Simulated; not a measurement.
**A computed series for MgSe: response to strain**

Take MgSe in the rock salt structure (space group Fm-3m, No. 225) as the base.

```
MgSe
1.0
    0.00000     2.73618     2.73618
    2.73618     0.00000     2.73618
    2.73618     2.73618     0.00000
Mg Se
1 1
Direct
  0.00000   0.00000   0.00000
  0.50000   0.50000   0.50000
```

Cartesian axes are those of the cell as printed.

Strains are applied to the cell and any free atomic positions relax; under biaxial strain the out-of-plane vector relaxes too.

Level of theory: DFT with r2SCAN, PAW potentials and a 500 eV plane-wave cutoff, scalar-relativistic without spin-orbit coupling.

Candidates:
(a) biaxial strain −0.83 %, plane normal [111], relaxed out of plane
(b) biaxial strain −1.67 %, plane normal [111], relaxed out of plane
(c) biaxial strain −2.50 %, plane normal [111], relaxed out of plane
(d) biaxial strain −0.42 %, plane normal [111], relaxed out of plane
(e) biaxial strain −2.08 %, plane normal [111], relaxed out of plane

Problem. Order them by out-of-plane strain, lowest first.

Solution. (d) biaxial strain −0.42 %, plane normal [111], relaxed out of plane (+0.21 %), (a) biaxial strain −0.83 %, plane normal [111], relaxed out of plane (+0.43 %), (b) biaxial strain −1.67 %, plane normal [111], relaxed out of plane (+0.87 %), (e) biaxial strain −2.08 %, plane normal [111], relaxed out of plane (+1.08 %), (c) biaxial strain −2.50 %, plane normal [111], relaxed out of plane (+1.30 %)

Stability against distortions was not tested.
